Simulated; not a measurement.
The reference is BN in the h-BN type structure (space group P6_3/mmc, No. 194; a = 2.5064 Å, c = 6.6147 Å). Axes: x lies along a and z along c of the hexagonal cell.

One thing is altered: 0.5 GPa uniaxial compression along x, with the cell and atoms free to relax against it.

Levels (PAW): PBE-D3(BJ) (420 eV, spin-orbit coupling left out); r2SCAN (500 eV, no spin-orbit coupling); HSE06 (420 eV, no spin-orbit coupling); PBE+SOC (420 eV, spin-orbit coupling included).

One geometry, relaxed with PBE-D3(BJ), under each level:

Notes on the quantities. band gap: slightly uncertain, since a band edge found is a saddle point and the true extremum may lie near it. The bands aren't inverted.

```csv
level,band gap,lowest conduction level above the VBM at special points
PBE-D3(BJ),4.22 eV,S 4.22 eV; Y 4.22 eV; A₀ 4.59 eV; E₀ 4.59 eV
r2SCAN,4.77 eV,S 4.77 eV; Y 4.77 eV; A₀ 5.24 eV; E₀ 5.24 eV
HSE06,5.53 eV,S 5.53 eV; Y 5.53 eV; A₀ 5.99 eV
PBE+SOC,4.22 eV,S 4.22 eV; Y 4.22 eV; A₀ 4.59 eV; E₀ 4.59 eV
```

The other levels were not relaxed again; they use the same geometry. HSE06 gaps are upper bounds (no full band path), and the HSE06 row leaves out E₀, which matches A₀ by symmetry. The spin-orbit shifts are approximate. Relaxations keep the symmetry that start and load share; stability was not tested. k-point labels follow each cell's own Brillouin zone.
